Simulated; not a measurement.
Take PbS in the rock salt structure (space group Fm-3m, No. 225; a = 5.903 Å) as the base. Axes: x, y, z lie along the cube axes.

Modification: strain tensor (xx, yy, zz, yz, xz, xy) = (+0.73, −0.91, −1.48, +0.45, −1.28, +0.61) %; the atoms relax in the strained cell.

Levels (PAW, earlier PAW set): PBEsol (420 eV, no spin-orbit coupling); r2SCAN (500 eV, no spin-orbit coupling).

The geometry is relaxed with PBEsol.

- PBEsol band gap = zero
- PBEsol gap character = absent
- PBEsol pressure = 1.1 GPa

With r2SCAN at the same geometry, the band gap goes from zero to 0.28 eV; the gap character becomes indirect, X → R (PBEsol: absent); the pressure increases by 2.4 GPa to 3.5 GPa.

Single points use the geometry relaxed with PBEsol. Their cutoffs differ, which shifts pressures a little. A case with no gap was solved on a k-mesh chosen for an insulator, which is coarse for it. With Pb present, leaving out spin-orbit coupling can change the band edges. Whether these cells are dynamically stable was not tested. All final runs are without spin polarisation. The zero or small gap of PbS can change with the level of theory. Labels are those of the standard path for the cell's own space group.
